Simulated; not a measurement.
Unnamed-code run on CrCo3 (Pm-3m, 4 atoms in the cell): self-consistent single point

Method: LDA (PW92), PAW files made with PBE (plane waves; the unnamed code).

Input as run:

Unnamed-code input:
```yaml
crystal:
  lattice:
    - [3.493242, 0.000000, 0.000000]
    - [0.000000, 3.493242, 0.000000]
    - [0.000000, 0.000000, 3.493242]
  atoms:
    - { symbol: Cr, position: [0.000000, 0.000000, 0.000000], spin: 3.0 }
    - { symbol: Co, position: [0.500000, 0.500000, 0.000000], spin: 3.0 }
    - { symbol: Co, position: [0.000000, 0.500000, 0.500000], spin: 3.0 }
    - { symbol: Co, position: [0.500000, 0.000000, 0.500000], spin: 3.0 }
kpoints:
  mp_grid: { grid: [9, 9, 9] }
hamiltonian:
  xc: lda
  pseudopotentials: { paw: { folder: ./paw }, kind: paw }
magnetization:
  spin_polarized: true
scf:
  occupations: { method: gaussian, width: 0.1 }
output:
  forces: true
  eigenvalues: true
  stress: true
```

Output (repeated stretches shortened):

```
WARN basis.ecutwfc = 420 eV, the default
WARN dft: RAYON_NUM_THREADS=1 ignored (pool sized by the plan → 1); use --threads N
Pseudopotentials: kind: paw
Pseudopotential: Cr, paw, valence charge 14
Pseudopotential: Co, paw, valence charge 17
Crystal: 4 atoms, lattice volume = 42.627 Å³
Basis set: ecut = 420 eV, 847 PW (Γ)
Bands: 47, of which v1, the nominal top of the filled ones, is band 33 counted from 1 (32 counted from 0)
Symmetry: 48 space group operations
Space group: Pm-3m (ITA 221), of the structure as read, at distance tolerance 3.5e-5 Å
Magnetic group: BNS 221.92 (UNI 1594), of the structure as read, at distance tolerance 3.5e-5 Å
k-points: 35 of 729
PAW frozen core: Cr, regenerated for the run's functional, and the local potential with it
PAW frozen core: Co, regenerated for the run's functional, and the local potential with it
Initial density: superposition of atomic densities (chi_scale 0.1, normalization cell)
Starting moments: Σ|m| = 12 μB on 4 of 4 sites
Initial wavefunctions: pseudopotential atomic-orbital guess
Eigensolver: davidson
Functional: x = slater, c = lda
SCF iter   1: F=—  HF=-18517.438965 eV  |F-HF|=—  |Δ(HF+E_count)|=         —  Δρ=4.10e-1 (↑4.10e-1 ↓2.68e-1)  dr2=1.47e1  dr2_m=4.31e1  M=0.990 μB ∫|m|=1.344 μB  β_m=0.30  ethr=3.10e-3  ⟨swp⟩=5.3  Hψ=10802  notcnv=0  defer=41
Mixer restart at iter 1: flushing history
all-band conjugate gradients solve this SCF's bands
preconditioner: auto → Kerker (q_TF=auto, 2.927 Å⁻¹)
spin=Collinear: Kerker preconditioning applied to the charge; magnetization (m = ρ↑ − ρ↓) channel mixes plain (no charge-response kernel on spin).
SCF iter   2: F=—  HF=-18511.660067 eV  |F-HF|=—  |Δ(HF+E_count)|=    5.78e0  Δρ=2.47e-1 (↑2.47e-1 ↓2.21e-1)  dr2=6.26e0  dr2_m=2.03e1  M=1.035 μB ∫|m|=1.654 μB  β_m=0.59  ethr=3.10e-3  ⟨swp⟩=3.1  Hψ=6836  notcnv=0  defer=410
SCF iter   3: F=—  HF=-18512.578995 eV  |F-HF|=—  |Δ(HF+E_count)|=   9.19e-1  Δρ=1.08e-1 (↑1.08e-1 ↓6.16e-2)  dr2=2.96e0  dr2_m=1.60e0  M=0.079 μB ∫|m|=1.962 μB  β_m=0.54  ethr=3.10e-3  ⟨swp⟩=3.7  Hψ=6825  notcnv=0  defer=403
SCF iter   4: F=—  HF=-18511.301868 eV  |F-HF|=—  |Δ(HF+E_count)|=    1.28e0  Δρ=3.11e-2 (↑3.11e-2 ↓2.23e-2)  dr2=3.26e-1  dr2_m=1.97e-1  M=0.537 μB ∫|m|=2.604 μB  β_m=0.63  ethr=3.10e-3  ⟨swp⟩=3.3  Hψ=6647  notcnv=0  defer=414
SCF iter   5: F=—  HF=-18511.340952 eV  |F-HF|=—  |Δ(HF+E_count)|=   3.91e-2  Δρ=2.45e-2 (↑1.64e-2 ↓2.45e-2)  dr2=9.06e-2  dr2_m=1.39e-1  M=0.460 μB ∫|m|=2.991 μB  β_m=0.82  ethr=5.01e-4  ⟨swp⟩=2.0  Hψ=4003  notcnv=0  defer=415
SCF iter   6: F=—  HF=-18511.396045 eV  |F-HF|=—  |Δ(HF+E_count)|=   5.51e-2  Δρ=2.11e-2 (↑2.11e-2 ↓7.62e-3)  dr2=1.76e-1  dr2_m=3.97e-2  M=0.424 μB ∫|m|=3.117 μB  β_m=0.73  ethr=1.39e-4  ⟨swp⟩=2.5  Hψ=6032  notcnv=0  defer=414
SCF iter   7: F=—  HF=-18511.363253 eV  |F-HF|=—  |Δ(HF+E_count)|=   3.28e-2  Δρ=4.17e-3 (↑4.17e-3 ↓3.19e-3)  dr2=1.83e-2  dr2_m=1.31e-4  M=0.476 μB ∫|m|=3.132 μB  β_m=0.68  ethr=1.39e-4  ⟨swp⟩=2.3  Hψ=5201  notcnv=0  defer=413
   [... 3 lines left out ...]
SCF iter  11: F=—  HF=-18511.360700 eV  |F-HF|=—  |Δ(HF+E_count)|=   1.13e-5  Δρ=5.81e-4 (↑5.70e-4 ↓5.81e-4)  dr2=5.77e-6  dr2_m=1.28e-4  M=0.510 μB ∫|m|=3.155 μB  β_m=0.96  ethr=1.84e-8  ⟨swp⟩=1.6  Hψ=3950  notcnv=0  defer=413
SCF iter  12: F=—  HF=-18511.360689 eV  |F-HF|=—  |Δ(HF+E_count)|=   1.06e-5  Δρ=1.92e-4 (↑1.46e-4 ↓1.92e-4)  dr2=3.44e-6  dr2_m=1.07e-5  M=0.513 μB ∫|m|=3.166 μB  β_m=0.98  ethr=8.87e-9  ⟨swp⟩=2.0  Hψ=4564  notcnv=0  defer=413
SCF iter  13: F=—  HF=-18511.360688 eV  |F-HF|=—  |Δ(HF+E_count)|=   9.60e-7  Δρ=8.54e-5 (↑6.92e-5 ↓8.54e-5)  dr2=3.48e-7  dr2_m=2.29e-6  M=0.514 μB ∫|m|=3.167 μB  β_m=0.99  ethr=5.29e-9  ⟨swp⟩=1.1  Hψ=3299  notcnv=0  defer=413
SCF iter  14: F=—  HF=-18511.360688 eV  |F-HF|=—  |Δ(HF+E_count)|=   1.66e-7  Δρ=2.36e-5 (↑5.88e-6 ↓2.36e-5)  dr2=2.16e-7  dr2_m=7.21e-8  M=0.515 μB ∫|m|=3.168 μB  β_m=0.72  ethr=5.36e-10  ⟨swp⟩=2.0  Hψ=4288  notcnv=0  defer=413
SCF iter  15: F=—  HF=-18511.360688 eV  |F-HF|=—  |Δ(HF+E_count)|=   2.32e-9  Δρ=1.05e-5 (↑9.77e-6 ↓1.05e-5)  dr2=1.20e-9  dr2_m=3.97e-8  M=0.515 μB ∫|m|=3.169 μB  β_m=0.81  ethr=3.32e-10  ⟨swp⟩=1.2  Hψ=3305  notcnv=0  defer=413
SCF iter  16: F=-18511.360688 eV  HF=-18511.360688 eV  |F-HF|=6.02e-9  |Δ(HF+E_count)|=   3.20e-9  Δρ=1.97e-6 (↑1.84e-6 ↓1.97e-6)  dr2=6.49e-9  dr2_m=1.98e-10  M=0.515 μB ∫|m|=3.169 μB  ethr=1.85e-12  ⟨swp⟩=7.0  Hψ=14531  notcnv=0
SCF 1 converged in 16 iterations: F = -18511.360688 eV  dr2 = 6.49e-9
WARN: the starting moments were not kept: 1 of 4 ended reversed and 3 kept their direction, counting a site from 0.1 μB …
SCF converged after 16 iterations
Magnetization: 0.5150 μB (32.7575 up, 32.2425 down)
Absolute magnetization: 3.1698 μB (∫|ρ↑−ρ↓|, with the PAW one-centre terms)
Spin contamination: 0.7238 ħ² per cell (⟨S²⟩ above its minimum at these occupations)
Per-site moments (μB) at R_I (Å): [(-1.1717482266013828, 1.018914231441834), (0.611006120637384, 1.018914231441834), (0.6110061206373839, 1.018914231441834), (0.6110061206373835, 1.018914231441834)]
Free energy (F): -18511.360688 eV
Harris-Foulkes:  -18511.360688 eV  (|F-HF|=6.02e-9)
Internal energy: -18511.335960 eV  (E = F + TS)
E sigma→0 (E₀):  -18511.348324 eV
Entropy (-TS):   -0.024729 eV (-6.182 meV/atom)
Fermi energy:    19.239034 eV
--- Per-component energies (eV) ---
  E_band       = -840.167619
  E_kinetic    = 1183.472371
  E_local      = -8981.909253  (includes V_loc(G=0)·N_el)
  E_nonlocal   = 1358.223741
  E_hartree    = 4017.713104
  E_xc         = -393.476319
  E_vxc        = -506.983505  (∫ρ·V_xc dr)
  E_paw        = -5684.333709  (= ΣΔE_a)
  E_vpaw       = -1928.399822  (= ΣTr[D̂ρ^β])
  E_aug_tail   = 0.000660  (compensation charges beyond the density's cutoff)
  E_ewald      = -10012.646434
  E_core_change = 1.619879  (= ΣΔE_core)
  E_smearing   = -0.024729  (= −TS)
  E_closure    = 0.000000  (closes the sum)
  Σ components = -18511.360688   (vs F -18511.360688, Δ=0.00e0)
--- Forces (eV/Å), atoms counted from 1 ---
  atom   1  Cr    -0.00000000    -0.00000000     0.00000000
   [... zero for the other atoms too ...]
  max |Σ_I F_I| component: 1.04e-28 eV/Å
--- Stress (GPa, compression-positive) ---
      -18.052614      -0.000000      -0.000000
        0.000000     -18.052614       0.000000
        0.000000       0.000000     -18.052614
  P = ⅓ Tr σ = -18.0526 GPa (-180.526 kbar)
  The stress holds the Pulay correction. Without it, at fixed plane waves, as pw.x and ABINIT print it: P = -18.1567 GPa
--- Band table (eV; the first three rows and the last of 70) ---
  k-point 0 ↑: bands = ["-75.3805", "-75.3176", "-75.3176", "-51.4142", "-39.1559", "-39.1559", "-39.1559", "-39.0209", "-39.0209", "-39.0209", "-38.9074", "-38.9074", "-38.9074", "-23.1146", "-23.1146", "-23.1146", "10.3973", "14.2794", "14.2794", [...]
  k-point 1 ↑: bands = ["-75.3789", "-75.3193", "-75.3176", "-51.4142", "-39.1517", "-39.1517", "-39.1490", "-39.0221", "-39.0221", "-39.0213", "-38.9148", "-38.9104", "-38.9104", "-23.1177", "-23.1149", "-23.1149", "10.5675", "14.3339", "14.3851", [...]
  k-point 2 ↑: bands = ["-75.3741", "-75.3240", "-75.3176", "-51.4142", "-39.1399", "-39.1399", "-39.1292", "-39.0260", "-39.0260", "-39.0222", "-38.9357", "-38.9182", "-38.9182", "-23.1256", "-23.1156", "-23.1156", "11.0656", "14.4121", "14.6789", [...]
  k-point 34 ↓: bands = ["-74.6301", "-74.6281", "-74.6281", "-52.6358", "-38.4955", "-38.4796", "-38.4796", "-38.4793", "-38.2690", "-38.2690", "-38.2680", "-38.1849", "-38.1849", "-24.3179", "-24.3171", "-24.3171", "14.3048", "14.3979", "14.3979", [...]
```

The run converged in 16 iterations.

The starting cell comes from a database of computed structures (which also holds hypothetical and non-ambient phases and stackings), without a prior relaxation at this level. Its lattice was rescaled by a random factor within 2.5 % of one. The magnetic order is the one reached from the typed start; others were not searched systematically. The program warned that a starting moment was not kept. With a pressure of about -18 GPa the cell is away from its equilibrium volume at this level. The unnamed code's pressure includes its estimate of the finite-basis (Pulay) stress.
